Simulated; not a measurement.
**Response to strain in GaSe**

The parent structure is GaSe in the beta-GaS type structure (space group P6_3/mmc, No. 194; a = 3.769 Å, c = 15.964 Å; layered, stacked along the Cartesian z axis). Axes: x lies along a and z along c of the hexagonal cell.

Strains are applied to the cell and any free atomic positions relax; under biaxial strain the out-of-plane vector relaxes too.

All numbers come from plane-wave PAW DFT at the PBE-D3(BJ) level (unnamed code 420 eV), spin-orbit coupling left out, earlier PAW set.

Notes on the quantities. energy relative to the base: free energy F; pressure: mean of the normal stresses, compression positive.

| change | largest internal atomic displacement | volume per atom | energy relative to the base | hole mass | pressure |
|---|---|---|---|---|---|
| base | – | 24.55 Å³ | 0 meV/atom | 0.082 mₑ along c, 1.5 mₑ across (at Γ) | 0.00 GPa |
| biaxial strain −0.88 %, plane normal [001], relaxed out of plane | – | 24.23 Å³ | – | 0.091 mₑ out of plane, 1.7 mₑ in plane (at Γ) | 0.68 GPa |
| biaxial strain +1.48 %, plane normal [001], relaxed out of plane | – | 25.09 Å³ | – | 0.061 mₑ out of plane, 1.2 mₑ in plane (at Γ) | -1.03 GPa |
| isotropic strain −0.94 % | 0.030 Å | 23.87 Å³ | +2.2 meV/atom | 0.084 mₑ along c, 1.5 mₑ across (at Γ) | 1.05 GPa |
| isotropic strain +3.27 % | 0.115 Å | 27.04 Å³ | +22 meV/atom | – | -2.58 GPa |
| uniaxial strain ε_yy = −0.83 % | 0.013 Å | 24.35 Å³ | +0.5 meV/atom | 1.5 mₑ along x, 1.6 mₑ along y, 0.086 mₑ along z (at Γ) | 0.35 GPa |
| uniaxial strain ε_yy = +3.09 % | 0.044 Å | 25.31 Å³ | +6.4 meV/atom | 1.6 mₑ along x, 1.2 mₑ along y, 0.066 mₑ along z (at Γ) | -1.19 GPa |
| uniaxial strain ε_zz = −5.63 % | 0.092 Å | 23.17 Å³ | +13 meV/atom | 0.050 mₑ along z, 1.1 mₑ across (at Γ) | 1.79 GPa |
| uniaxial strain ε_zz = −1.25 % | 0.023 Å | 24.25 Å³ | +0.5 meV/atom | 0.074 mₑ along z, 1.3 mₑ across (at Γ) | 0.26 GPa |

The levels and masses belong to the bands next to the band gap. Effective masses come from finite differences of ±0.01 Å⁻¹. No phonon test of stability was made.
